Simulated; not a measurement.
Start from SiC in the wurtzite structure (space group P6_3mc, No. 186; a = 3.092 Å, c = 5.074 Å). Axes: x lies along a and z along c of the hexagonal cell.

All numbers come from PBE, no spin-orbit coupling.

Strains are applied to the cell and any free atomic positions relax.

One change was made to it. Results:

The band gap shrinks by 0.06 eV (2.31 eV → 2.25 eV); the energy increases by 3.5 meV/atom.

### Question
Name the change that was made.
(A) tensor shear ε_xz = +1.67 %
(B) tensor shear ε_xz = +0.33 %
(C) tensor shear ε_xz = +0.67 %
(D) tensor shear ε_xz = +1.33 %

### Answer
D, tensor shear ε_xz = +1.33 %. For comparison, the energy relative to the base in the other runs: tensor shear ε_xz = +0.33 % gives +0.2 meV/atom; tensor shear ε_xz = +1.67 % gives +5.5 meV/atom; tensor shear ε_xz = +0.67 % gives +0.9 meV/atom.

Whether these cells are dynamically stable was not tested.
